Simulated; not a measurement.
Take Ag in the fcc (Cu type) structure (space group Fm-3m, No. 225; a = 4.105 Å) as the base. Axes: x, y, z lie along the cube axes.

Method: r2SCAN, spin-orbit coupling left out.

For the base:

| Property | Value |
|---|---|
| Pressure | 0.0 GPa |
| Shortest interatomic distance | 2.903 Å |

Modification: tensor shear ε_yz = +2.87 % (engineering shear γ = 0.0574), atoms relaxed at fixed cell.

### Question
What happens to the pressure?

### Answer
The pressure (mean of the normal stresses, compression positive) goes from zero to 0.4 GPa.

### Question
How does this affect the energy relative to the base?

### Answer
The energy rises by 6.0 meV/atom.

### Question
How does this affect the shortest interatomic distance?

### Answer
The shortest interatomic distance shrinks by 0.0833 Å, from 2.903 Å to 2.819 Å.

Without a gap, meshes like the base's 19×19×19 leave anisotropic stresses uncertain by several tenths of a GPa, and small strain energies with them. The cells carry an imposed strain or load. Whether these cells are dynamically stable was not tested.
